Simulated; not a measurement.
## What 1 layer does to HfO2

Consider HfO$_{2}$ in the fluorite structure (space group Fm-3m, No. 225; a = 5.098 Å). Axes: x, y, z lie along the cube axes.

The change: a free-standing slab of 1 layer (3 atoms, 3 a layer) is cut normal to [111], with 15 Å of vacuum and the in-plane cell held at bulk.

All numbers come from plane-wave PAW DFT at the PBE level (unnamed code 420 eV), spin-orbit coupling left out, earlier PAW set. k-mesh 11×11×1 (Γ-centred); smearing 0.05 eV (Fermi–Dirac), for the changed cell.

| quantity | base | changed | shift |
|---|---|---|---|
| layer's space group (with vacuum) | – | P-3m1 (No. 164) | – |
| band gap | 3.75 eV | 3.55 eV | -0.192 eV |
| gap character | – | indirect, K–Γ (40 % along) → K | – |
| smallest direct gap | 3.75 eV | 3.81 eV | +0.06 eV |
| thickness between the outermost nuclei | – | 1.62 Å | – |
| change of the spacing d12 from its bulk value of 0.736 Å | – | +9.9 % | – |

Final structure:

```
CELL_PARAMETERS angstrom
      3.60492     0.00000     0.00000
      1.80246     3.12195     0.00000
      0.00000     0.00000    16.47170
ATOMIC_POSITIONS crystal
  O  0.66667 0.16667 0.45092
  Hf 0.33333 0.83333 0.50000
  O  0.00000 0.50000 0.54908
```

With Hf present, leaving out spin-orbit coupling can change the band edges. Stability against distortions was not tested. This is not the structure that HfO2 has at room temperature and ambient pressure. Labels are those of the standard path for the cell's own space group.
